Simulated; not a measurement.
**Ti vacancy + 2 H (metastable anatase TiO2 host)**

Method: PBE, PAW (plane waves to 420 eV). Cell: 108 sites, 3×3×1; final energies on a 2×2×2 shifted mesh. Sites at the start: the Ti site; 2 H on the vacancy's neighbours. Charged cells carry a point-charge image correction with potential alignment at far atoms. Dielectric constants: PBE linear response of the host. Host gap at this level: 2.13 eV. These values are not converged in cell size to better than tenths of an eV. PBE underestimates the host's gap, which shifts levels and can delocalise carriers. Spin–orbit coupling is left out, and no Hubbard U is applied to the open shells. Each state is the lowest found from its start.

Formation energies E_f are given with the Fermi level at the valence-band maximum. Chemical conditions: O-rich (Δμ(Ti) = -9.15 eV, Δμ(H) = -1.25 eV, bounded by H2O molecule; only phases computed here count, gases as isolated molecules at 0 K); Ti-rich (Δμ(Ti) = -1.24 eV, Δμ(H) = -0.12 eV, bounded by Ti5O9 (P-1), TiH2 (I4/mmm); only phases computed here count, gases as isolated molecules at 0 K). Reference phases: H: H2 molecule in a box, Ti: hcp Ti.

The name describes the start; the neighbours show where the atoms ended.

Charges from +1 to −2 were run; one beyond them could lie lower near a band edge.

| charge | moment (μB) | largest move off a lattice site (Å) | three nearest neighbours of the last H atom of the defect at the end (Å) | image correction with alignment (eV) | E_f, O-rich (eV) | E_f, Ti-rich (eV) |
|---|---|---|---|---|---|---|
| +1† | 3.0 | 0.41 | O 1.00, O 1.70, Ti 2.57 | -0.24 | – | – |
| 0* | not spin-polarised | 0.36 | O 1.00, O 1.70, Ti 2.57 | – | – | – |
| −1† | 1.0 | 0.35 | O 1.00, O 1.70, Ti 2.57 | 0.25 | – | – |
| −2 | not spin-polarised | 0.33 | O 1.00, O 1.70, Ti 2.58 | 0.51 | 2.69 | 8.33 |

* At this level the carrier isn't localised at the defect: at charge 0 holes occupy the valence band. Such a state is shallow or no state of the defect, and this cell gives it no level. Charge 0 was run only without spin polarisation; a triplet, with its two holes' spins parallel, wasn't tried and could lie lower.

† Not settled in this cell, so no level is given: charge +1: level within 0.1 eV of a band edge or past it; charge −1: level within 0.1 eV of a band edge or past it.

Starting moments that weren't kept: charge +1 began with 1 μB and ended with 3.0.

Flagged in the runs: a host whose relaxation on this sampling wasn't shown to rest, a strain field that reaches the edge of the cell.
